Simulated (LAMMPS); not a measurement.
Simulation of a melt made from Cu (fcc) with 75 % of Cu sites Ni, 4000 atoms, at 1550 K and 0 GPa, brought to that temperature within a few picoseconds.

All values are model results, not measurements: classical MD, pair style eam/alloy, file CuNi.eam.alloy (LAMMPS).

Q: What does the simulation give for the state found, the volume per atom, the mean frequency of the vibrational (phonon) density of states, the self-diffusion coefficient of Ni (not corrected for cell size), the coordination number of Cu by Ni?

A: state found: liquid; volume per atom: 12.847 ± 0.002 Å³/atom; mean frequency of the vibrational (phonon) density of states: 4.9 THz; self-diffusion coefficient of Ni (not corrected for cell size): (3.46 ± 0.07) × 10^-5 cm²/s; coordination number of Cu by Ni: 10.0 (counted to 3.46 Å).

Caution: a run this short can hold a crystal over, or a liquid under, the potential's own melting point, which these runs don't give.
